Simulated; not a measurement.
Ca (Fm-3m), PBE, DFPT electron-phonon coupling, linearised Boltzmann equation run with an electronic-structure code: Condition of this run: functional PBE. phonon-limited resistivity 8.31 μΩ·cm at 300 K, 11.0 μΩ·cm at 400 K.

Q: What is the classical skin depth at 10 GHz (nonmagnetic, μ₀ = 1.257×10⁻⁶ H/m)?

A: δ = √(ρ/(π f μ₀)) = 1450 nm.

Q: Estimate the electronic thermal conductivity at 300 K by the Wiedemann-Franz law (L₀ = 2.44×10⁻⁸ W·Ω/K²).

A: L₀T/ρ = 2.44×10⁻⁸ × 300/(8.31×10⁻⁸) = 88.1 W/(m·K). Inelastic scattering puts the true Lorenz number somewhat under L₀ near and below the Debye temperature.

Q: What temperature coefficient of resistance follows, and how does it compare with 1/T?

A: (ρ₄₀₀ − ρ₃₀₀)/(100 K × ρ₃₀₀) = 3.24×10⁻³ K⁻¹, against 1/T = 3.33×10⁻³ K⁻¹ for a resistivity proportional to T. The two agree within what the electron mesh leaves open, so the small difference has no meaning. Impurities would add a constant and lower it.

A metal at this level (no band gap). Only scattering by harmonic phonons is included (no impurities, grain boundaries, electron-electron scattering or thermal expansion). Spin-orbit coupling is left out. Halving the electron mesh (28x28x28) moves the resistivity by up to 9 % at 300 K, so it isn't converged in the mesh. The computed resistivity is well above that measured for pure calcium, and the skin depth and thermal conductivity derived from it are off accordingly. Smearing 0.20 eV; phonons on a 4x4x4 q mesh, which this run doesn't test.
